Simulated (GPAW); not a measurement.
# Several settings converged on Zr (P-3m1, 2 atoms in the cell)

```xyz
2
Lattice="1.6231 -2.8112 0.0000 1.6231 2.8112 0.0000 0.0000 0.0000 5.1757" Properties=species:S:1:pos:R:3 pbc="T T T"
Zr     1.6231     0.9371     1.3439
Zr     1.6231    -0.9371     3.8818
```

Base method: PBE, GPAW PAW datasets PBE (gpaw-data 1.0.1) (plane waves; GPAW).

Base settings: mode = pw; ecut = 600 eV; xc = PBE; kpts = 6 6 3; mesh shift (steps) = 0 0 0; occupations.name = methfessel-paxton; occupations.width = 0.1 eV; occupations.order = 0; nbands = -6; convergence.density = 1e-05 e/electron.

The count of work is k-points × plane waves × bands × iterations; it is no time. Core times come from one kind of shared machine, to one figure; runs under 30 s give none.

**The k-point mesh at a smearing width of 0.02 eV**

In this ladder: occupations.width = 0.02 eV.

Only quantities that move along the ladder and can be compared are tabulated.

| kpts | free energy less the last step's (meV/atom) | pressure (GPa) | largest difference of a force vector from the last step's (eV/Å) | count of work / last | core time / last (rough) |
|---|---|---|---|---|---|
| 4 4 3 | 37.75 | -0.31 | 0.062 | 0.014 | – |
| 6 6 4 | 5.21 | -1.31 | 0.035 | 0.038 | – |
| 9 9 5 | -2.32 | -1.04 | 0.032 | 0.076 | – |
| 13 13 7 | 0.97 | -1.08 | 0.027 | 0.25 | 0.2 |
| 15 15 9 | -1.30 | -1.10 | 0.001 | 0.34 | 0.4 |
| 23 23 13 | 0.00 | -1.13 | 0.000 | 1.0 | 1 |

Coarsest kpts that holds the forces within 0.005 eV/Å of the last step, with all finer ones: 15 15 9, at 0.34 of the last step's count of work and about 0.4 of the last step's time; the step before is off by 0.027 eV/Å.

Coarsest kpts that holds the free energy within 2 meV/atom: not settled: the last two steps still differ by 1.3 meV/atom, over half the tolerance, so the ladder does not show it.

Coarsest kpts that holds the pressure within 0.5 GPa of the last step, with all finer ones: 6 6 4, at 0.038 of the last step's count of work; the step before is off by 0.82 GPa.

**The width of Gaussian smearing**

In this ladder: kpts = 10 10 5.

Narrow widths need finer meshes than wide ones, so the last steps can hold mesh noise.

Only quantities that move along the ladder and can be compared are tabulated; pressure and forces are left out, as mesh noise rules them at narrow widths.

| occupations.width | free energy less the last step's (meV/atom) | energy extrapolated to zero width less the last step's (meV/atom) |
|---|---|---|
| 1 eV | -312.17 | 31.91 |
| 0.5 eV | -63.22 | 10.84 |
| 0.3 eV | -17.85 | 3.75 |
| 0.1 eV | 0.00 | 0.00 |

Widest occupations.width that holds the free energy within 5 meV/atom: not settled: the last two steps still differ by 18 meV/atom, over half the tolerance, so the ladder does not show it.

Widest occupations.width that holds the energy extrapolated to zero width within 2 meV/atom: not settled: the last two steps still differ by 3.8 meV/atom, over half the tolerance, so the ladder does not show it.

The extrapolation to zero width removes most of the smearing's effect on the energy.

**The setting conv density**

Moved along: convergence.energy, convergence.eigenstates.

The mesh stays at the base's, so the ladder's end is converged at best in this setting alone.

Only quantities that move along the ladder and can be compared are tabulated.

```tsv
convergence.density	pressure (GPa)	largest difference of a force vector from the last step's (eV/Å)
0.01 e/electron	-2.41	0.101
0.001 e/electron	-0.62	0.006
0.0001 e/electron	-0.61	0.001
1e-05 e/electron	-0.61	0.001
1e-06 e/electron	-0.60	0.000
1e-07 e/electron	-0.60	0.000
```

Coarsest convergence.density that holds the forces within 0.01 eV/Å of the last step, with all finer ones: 0.001 e/electron; the step before is off by 0.10 eV/Å.

Coarsest convergence.density that holds the pressure within 0.5 GPa of the last step, with all finer ones: 0.001 e/electron; the step before is off by 1.8 GPa.

On the base run: the starting cell has typed, rounded lattice constants, without a prior relaxation at this level. Its lattice was rescaled by up to half a per cent. One atom was moved a little off its site on purpose. Without a gap this mesh is coarse (it stands for a supercell whose shortest vector is 16 Å).

Left out of this page: 2 runs of the series outside the window shown, repeating another row's setting, or not comparable.
